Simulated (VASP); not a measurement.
**TaC: energy against strain**

TaC (rock salt, Fm-3m, 11.229 Å³/atom and stress up to 0.03 GPa in the relaxed cell, cube axes along x, y and z) under an equal strain ε along x and y, with z held. PBE in VASP (plane waves, PAW), 600 eV, 18×18×18 Γ-centred mesh, Methfessel-Paxton smearing 0.10 eV; ions are relaxed, or left where forces stay under 0.02 eV/Å, within the symmetry of each cell.

Here s stands for strain and y for E less E0.

```
strain (%)  E less E0 (meV/atom)
----------  --------------------
-3.00                          ?
-1.50                      14.01
-1.00                       6.15
-0.50                       1.54
0.00                        0.00
0.50                        1.33
1.00                        5.36
1.50                       11.96
```

**Question.** Using a parabola, estimate the missing y at s = -3.00 from the other rows, showing the fit.

**Answer.** Least squares gives y = -0.009 - 0.5671·s + 5.7733·s². Residuals (row less fit): 0.178, -0.181, -0.178, 0.009, 0.179, 0.163, -0.170; standard error 0.215 (degrees of freedom: 4). Twice the quadratic coefficient over the volume, 2 × 5.7733 meV × 10⁴ × 0.1602 / 11.229 Å³, is the elastic constants 2(C11 + C12) = about 1600 GPa. At the withheld row, y = -0.009 - 0.5671 × (-3.0) + 5.7733 × (-3.0)² = 53.652 meV/atom. The calculation gives 59.03 meV/atom, 5.378 meV/atom above the prediction (9.1 % of the range of y in the table). The row lies outside the fitted rows, so this is an extrapolation. From the scatter of the fitted rows alone, a prediction at this place has a standard error of 0.820 meV/atom, so the miss is 6.6 times that.

A polynomial of degree 3 through the 12 other runs of the series gives 58.71 there, so most of the miss is curvature that the fit leaves out. In a metal these values are sensitive to mesh and smearing; energies are taken to zero smearing, stresses follow the free energy. For TaC: the electron count is odd and the run is not spin-polarised, which forces a metal. Rows are the converged runs of the series near zero and its far end, less any whose ions stayed unrelaxed beside relaxed ones; series whose fitted rows scatter by over a few per cent of the range, as at a crossing or softening among them, aren't shown in this form. Most that stay on the fit to the last digits aren't either.
